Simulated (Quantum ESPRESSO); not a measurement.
## Short convergence ladders for Sb (R-3m, 2 atoms in the cell)

```
CELL_PARAMETERS angstrom
      3.97713    -2.16578     0.00000
      3.97713     2.16578     0.00000
      2.79774     0.00000     3.56101
ATOMIC_POSITIONS crystal
  Sb 0.23791 0.23791 0.23791
  Sb 0.76650 0.76650 0.76650
```

Base method: PBEsol, GBRV 1.5 ultrasoft (PBESOL) pseudopotentials (plane waves; Quantum ESPRESSO).

Base settings: ecutwfc = 40 Ry; ecutrho = 200 Ry; occupations = smearing; smearing = fermi-dirac; degauss = 0.0073499 Ry; potentials = {Sb: sb_pbesol_v1.4.uspp.F.UPF}; K_POINTS = automatic 3 3 3 0 0 0; conv_thr = 1e-10 Ry; mixing_beta = 0.7.

The count of work is k-points × plane waves × bands × iterations; it is no time. Core times come from one kind of shared machine, to one figure; runs under 30 s give none.

**The cutoff for other potential files**

Level: DFT, PBEsol, plane waves, PSlibrary PAW (PBE) pseudopotentials.

In this ladder: pseudopotentials = {Sb: Sb.pbe-n-kjpaw_psl.1.0.0.UPF}; input_dft = pbesol. Moved along: ecutrho.

The second cell is the first with its lattice scaled by 0.98.

The mesh stays at the base's, so the ladder's end is converged at best in this setting alone.

Only quantities that move along the ladder and can be compared are tabulated; the gap is left out on so coarse a mesh.

```csv
ecutwfc,free energy less the last step's (meV/atom),energy of the compressed cell less the first (meV/atom),count of work / last
13.5 Ry,11.01,13.65,0.11
16.5 Ry,5.25,13.46,0.15
21 Ry,2.19,13.30,0.21
26 Ry,1.57,13.29,0.29
30 Ry,0.91,13.27,0.36
36 Ry,0.45,13.24,0.47
45 Ry,0.25,13.24,0.65
60 Ry,0.00,13.23,1.0
```

State of the free energy at the end of the ladder: still drifting one way, by 0.45 meV/atom over the last two steps, so the last step is no safe reference.

Coarsest ecutwfc that holds the energy of the compressed cell less the first within 0.2 meV/atom of the last step, with all finer ones: 21 Ry, at 0.21 of the last step's count of work; the step before is off by 0.23 meV/atom.

The energy difference between the two cells stays within 1 meV/atom of the last step's from 13.5 Ry on, the total only from 30 Ry on: much of the error is common to both cells and cancels.

**The relaxed cell against the cutoff**

On Sb (R-3m, 2 atoms in the cell): atoms on their sites.

In this ladder: calculation = vc-relax; tprnfor = default; tstress = default. Moved along: ecutrho.

The mesh stays at the base's, so the ladder's end is converged at best in this setting alone.

Only quantities that move along the ladder and can be compared are tabulated; the gap is left out on so coarse a mesh.

```tsv
ecutwfc	relaxed volume (Å³/atom)	relaxation steps	core time / last (rough)
20 Ry	18.680	7	–
24 Ry	22.136	11	0.3
28 Ry	25.637	9	–
34 Ry	29.545	6	0.2
40 Ry	30.743	11	0.6
48 Ry	30.643	11	0.7
60 Ry	30.742	11	1
80 Ry	30.742	11	1
```

Coarsest ecutwfc that holds the relaxed volume within 0.061 Å³/atom of the last step, with all finer ones: 60 Ry; the step before is off by 0.099 Å³/atom.

At the lowest cutoff the cell relaxes to a volume 39 % smaller than at the highest.

On the base run: the starting cell has typed, rounded lattice constants, without a prior relaxation at this level. Its lattice was rescaled by up to half a per cent. One atom was moved a little off its site on purpose.
